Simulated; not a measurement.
Unnamed-code run on SnO (P1, 4 atoms in the cell): self-consistent single point.

Computed with PBE0, default PAW files made with PBE (plane waves; the unnamed code).

```yaml
crystal:
  lattice:
    - [3.81370, 0.00000, 0.00000]
    - [0.00000, 3.81370, 0.00000]
    - [0.00000, 0.00000, 4.88691]
  atoms:
    - { symbol: Sn, position: [0.99942, 0.49014, 0.23622] }
    - { symbol: Sn, position: [0.49885, 0.00336, 0.75788] }
    - { symbol: O, position: [0.50405, 0.50601, 0.00927] }
    - { symbol: O, position: [0.99768, 0.00049, 0.99662] }
```

Reference input (self-consistent single point, DFT, PBE0, plane waves, default PAW files made with PBE): basis.ecutwfc = 420 eV; kpoints.mp_grid.grid = 4 4 3; kpoints.mp_grid.shift = 0.5 0.5 0.5; hamiltonian.xc = pbe0; hamiltonian.pseudopotentials = {kind: paw} (the program's default PAW files); scf.occupations.method = gaussian; scf.occupations.width = 0.02 eV. This run's input differs from it in these lines:

Unnamed-code input:
```diff
@@ -11,3 +11,3 @@
 basis:
-  ecutwfc: 420.0
+  ecutwfc: 250.0
 kpoints:
```

Output (repeated stretches shortened):

```
   [... inner SCF lines left out ...]
SCF 1 stopped early in 5 iterations: F = -13178.861671 eV  dr2 = 8.29e-5
Functional: x = 0.75 pbe(κ = 0.804, μ = 0.2195149727645171) + 0.25 exact, c = pbe(β = 0.06672455060314922)
Exchange kernel: α = 0.2500, full range, Wigner–Seitz truncation, v(0) = 7765.7038 eV·Å³, q-mesh 4×4×3, nearest image of the exchange supercell L = 14.66 Å, …
SCF 2 stopped early in 6 iterations: F = -13185.297358 eV  dr2 = 7.36e-6
hybrid outer 1: dexx = +2.413e-2 eV, tail = 1.34e-4 eV
   [... lines left out ...]
hybrid outer 2: dexx = +2.861e-6 eV, tail = 6.51e-8 eV, Δε = 4.80e-3 eV (about 1.52e-4 eV left of the loop's levels), ΔF = 3.80e-2 eV/Å (tail 5.16e-3)
Exchange kernel: α = 0.2500, full range, Wigner–Seitz truncation, v(0) = 7765.7038 eV·Å³, q-mesh 4×4×3, nearest image of the exchange supercell L = 14.66 Å, …
SCF 4 converged in 3 iterations: F = -13185.296819 eV  dr2 = 7.32e-10
hybrid outer 3: dexx = +5.039e-9 eV, tail = 1.61e-9 eV, Δε = 1.02e-4 eV (about 1.73e-5 eV left of the loop's levels), ΔF = 6.30e-4 eV/Å (tail 3.49e-4)
hybrid SCF converged: 3 outer / 16 inner (+5 warm-up), last move |dexx| = 5.04e-9 eV, tail = 1.61e-9 eV
Stability not checked (fock_operator)
Free energy (F): -13185.296819 eV
Frozen-core exchange: fock
Internal energy: -13185.296819 eV  (E = F + TS)
E sigma→0 (E₀):  -13185.296819 eV
Fermi energy:    10.013399 eV
--- Forces (eV/Å), atoms counted from 1 ---
  atom   1  Sn     0.05370994     0.21297122    -0.54548233
  atom   2  Sn     0.01420084    -0.05160553     1.01329723
  atom   3  O     -0.23621787    -0.20350302    -0.44835740
  atom   4  O      0.16830771     0.04213753    -0.01946226
--- Stress (GPa, compression-positive) ---
       -3.331756       0.002736       0.153101
        0.002736      -4.880794       0.457730
        0.153101       0.457730      -2.823987
  P = ⅓ Tr σ = -3.6788 GPa (-36.788 kbar)
  The stress holds the Pulay correction. Without it, at fixed plane waves, as pw.x and ABINIT print it: P = -54.2350 GPa
```

The run converged, with 21 iterations in all over 4 SCF loops. Against the reference run the free energy rises by 1.07 eV/atom, the pressure goes from -1.93 to -3.68 GPa, the largest force goes from 0.848 to 1.015 eV/Å and the gap on the mesh goes from 2.399 to 2.367 eV.

The starting cell comes from a database of computed structures (which also holds hypothetical and non-ambient phases and stackings), without a prior relaxation at this level. Its atoms were displaced at random from the sites of space group no. 129. The largest force exceeds 1 eV/Å only at the low cutoff; at the reference cutoff it is 0.848 eV/Å. The unnamed code's pressure includes its estimate of the finite-basis (Pulay) stress. Without the estimate this run gives -54.23 GPa. The cutoff lies below the one recommended for these files. The shifted mesh holds neither Γ nor M, where SnO has its conduction-band minimum, so the gap read on it is wider than the true gap at this level.
